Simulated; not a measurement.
**Effect of uniaxial strain ε_zz = +2.40 % on GaAs**

Consider GaAs (space group Pa-3, No. 205; a = 6.9270 Å; a cell from a computed database, its experimental status unchecked). Axes: x, y, z lie along the cube axes.

It is then changed as follows: uniaxial strain ε_zz = +2.40 %, all other strain components held at zero; the atoms relax in the strained cell.

Calculations: plane-wave PAW DFT at the PBEsol level (unnamed code 420 eV), no spin-orbit coupling. Γ-centred 6×6×6 mesh, Fermi–Dirac width 0.05 eV.

```tsv
quantity	base	changed	shift
volume per atom	20.77 Å³	21.27 Å³	+0.50 Å³
space group	Pa-3 (No. 205)	Pbca (No. 61)	–
shortest interatomic distance	2.425 Å	2.433 Å	+0.008 Å
energy relative to the base (free energy F)	0 meV/atom	+4.5 meV/atom	+4.5 meV/atom
pressure (mean of the normal stresses, compression positive)	0.0 GPa	-1.5 GPa	-1.5 GPa
band gap	zero	zero	–
valley order (the lowest conduction-band minima on the path, energy above the VBM, named in the base's zone)	–	X along [001] 0.02 eV; X along [010] 0.05 eV; Γ 0.08 eV; X along [100] 0.16 eV	–
largest internal atomic displacement	–	0.012 Å	–
stress (xx, yy, zz, yz, xz, xy; compression positive) (rough)	–	(-0.8, -0.8, -2.8, 0.0, 0.0, 0.0) GPa	–
```

Without a gap, meshes like the base's 6×6×6 leave anisotropic stresses uncertain by several tenths of a GPa, and small strain energies with them. No phonon test of stability was made. The final runs are not spin-polarised. Gaps under 0.05 eV, about the width of the smearing, are given as zero. This is not the structure that GaAs has at room temperature and ambient pressure. A zero or small gap of GaAs can be the functional's error rather than a property of the material.
